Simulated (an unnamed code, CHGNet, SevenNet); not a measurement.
# PtBi (P6₃/mmc, No. 194, 4 atoms in the cell; start mp-1066078): lattice parameter a by level of theory

No measured value is used here.

```
level (code)     value (Å)
---------------  ---------
CHGNet 0.3.0         4.365
CHGNet-r²SCAN        4.365
SevenNet-0           4.417
LDA (unnamed code)         4.325
PBE (unnamed code)         4.426
PBEsol (unnamed code)      4.359
r²SCAN (unnamed code)      4.377
```

The crystal itself was run without spin with LDA, PBE, PBEsol, r²SCAN; a magnetic state was not tried in these runs. Density-functional levels without +SOC have no spin–orbit coupling. CHGNet 0.3.0, CHGNet-r²SCAN, SevenNet-0, LDA, PBE, PBEsol, r²SCAN: the relaxation could not lower the start's symmetry, so the cell can be a saddle point above a distorted one. Cutoffs differ between the levels. The unnamed code's density-functional and Hartree–Fock values are scalar-relativistic unless marked +SOC, with PAW data made under PBE.

Machine-learned potentials (CHGNet 0.3.0, CHGNet-r²SCAN, SevenNet-0) are trained on DFT data: a solid inside that data is no test of them.

A start named mp-… is a Materials Project structure, which need not be a measured phase.

The unnamed code is a quantum-chemistry and plane-wave program.
